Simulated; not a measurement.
Results of r²SCAN (plane waves, PAW) for Ag (Im-3m, No. 229; start mp-2646971; another form than the element's usual one).

Input:

Input:
```yaml
crystal:
  lattice:
    - [-1.6443442599, 1.6443442599, 1.6443442599]
    - [1.6443442599, -1.6443442599, 1.6443442599]
    - [1.6443442599, 1.6443442599, -1.6443442599]
  atoms:
    - { symbol: Ag, position: [0.0, 0.0, 0.0] }
basis:
  ecutwfc: 560
  ecutrho_ratio: 4
  xc_grid: 3
kpoints:
  mp_grid: { grid: [24, 24, 24] }
hamiltonian:
  xc: r2scan
  dispersion: none
  pseudopotentials: { kind: paw }
scf:
  occupations: { method: fermi_dirac, width: 0.05 }
output:
  forces: false
  stress: true
  eigenvalues: true
relax:
  f_tol: 0.004
  escape_saddle: false
  max_steps: 80
```

Excerpt of the program's output:

```
WARN output.stress: scf.convergence.dr2_threshold = 1e-7 eV (the SCF's general default) is looser than the 1e-10 eV advised for a printed stress (1e-10 eV for …
Relaxation: its limit of steps is 80 (relax.max_steps)
Crystal: 1 atoms, lattice volume = 17.784 Å³
Basis set: ecut = 560 eV, 555 PW (Γ), exchange–correlation on 72×72×72 points (27 copies of the dense FFT grid, shifted against one another)
Bands: 14, of which v1, the nominal top of the filled ones, is band 10 counted from 1 (9 counted from 0)
Symmetry: 48 space group operations
Space group: Im-3m (ITA 229), of the structure as read, at distance tolerance 2.6e-5 Å
k-points: 413 of 13824
Functional: x = r2scan, c = r2scan; τ floored in thin density (d = 2e-4 eV/Å³)
SCF iter   1: F=—  HF=-7603.915658 eV  |F-HF|=—  |Δ(HF+E_count)|=         —  Δρ=1.11e-2  dr2=2.05e-2  dr2_τ=7.12e-4
SCF iter   2: F=—  HF=-7603.911230 eV  |F-HF|=—  |Δ(HF+E_count)|=   4.43e-3  Δρ=5.54e-3  dr2=3.81e-3  dr2_τ=4.65e-4
  ...
SCF 1 converged in 6 iterations: F = -7603.911470 eV  dr2 = 4.22e-8
relax step   1: F+E_penalty+E_count = -7603.91146959 eV  Δ(F+E_penalty+E_count) = +0.000e0 eV  max|allowed force component| = 0.000e0 eV/Å  Δτ_max = 0.0000 Å  (6 SCF iters, accepted)
Crystal: 1 atoms, lattice volume = 17.784 Å³
Initial density: handed on by an earlier stage of this run
SCF iter   1: F=—  HF=-7603.911470 eV  |F-HF|=—  |Δ(HF+E_count)|=         —  Δρ=1.86e-5  dr2=4.22e-8  dr2_τ=1.39e-9
SCF iter   2: F=-7603.911470 eV  HF=-7603.911470 eV  |F-HF|=3.05e-8  |Δ(HF+E_count)|=   2.20e-8  Δρ=1.04e-5  dr2=1.18e-8  dr2_τ=9.61e-10
SCF 2 converged in 2 iterations: F = -7603.911470 eV  dr2 = 1.18e-8
SCF converged after 2 iterations
Free energy (F): -7603.911470 eV
Internal energy: -7603.908592 eV  (E = F + TS)
E sigma→0 (E₀):  -7603.910031 eV
Fermi energy:    16.464144 eV
--- Forces (eV/Å), atoms counted from 1 ---
  atom   1  Ag     0.00000000     0.00000000     0.00000000
--- Stress (GPa, compression-positive) ---
       -1.875612       0.000000       0.000000
        0.000000      -1.875612      -0.000000
        0.000000      -0.000000      -1.875612
  P = ⅓ Tr σ = -1.8756 GPa (-18.756 kbar)
```

The cell is one volume of an energy–volume scan, off the minimum.

The PAW data were made under PBE.

Note: the relaxation could not lower the start's symmetry, so the cell can be a saddle point above a distorted one.

A start named mp-… is a Materials Project structure, which can be a computed phase never made.

The program is a first-principles code.
